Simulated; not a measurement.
A computed series for Al2Cu: point defects

Start from a 24-atom supercell of Al2Cu (space group I4/mcm, No. 140; a = 6.002 Å, c = 4.815 Å) at its relaxed geometry.

One neutral defect a cell, atoms relaxed at fixed cell.

Calculations: Kohn–Sham DFT with the PBEsol functional, run with PAW and 420 eV plane waves, no spin-orbit coupling.

```json
[
 {"variant": "perfect supercell", "pressure": "0.0 GPa", "largest displacement of a host atom from its site in the perfect cell": "–"},
 {"variant": "Al on a Cu site (antisite)", "pressure": "2.5 GPa", "largest displacement of a host atom from its site in the perfect cell": "0.09 Å"},
 {"variant": "Cu on a Al site (antisite), symmetric start", "pressure": "-1.4 GPa", "largest displacement of a host atom from its site in the perfect cell": "0.12 Å"},
 {"variant": "B on a Al site, symmetric start", "pressure": "-1.7 GPa", "largest displacement of a host atom from its site in the perfect cell": "0.11 Å"}
]
```

The cell is small, so the values are those of an ordered compound at a high defect concentration; dilute-limit values will differ. Defects with a symmetric start kept the site's symmetry and may sit on a saddle; the others started slightly shaken. The boron atom itself, which the displacement column leaves out, moved far off the Al site during the relaxation, much further than any host atom, so its row isn't that of boron sitting at the site's centre. All final runs are without spin polarisation.
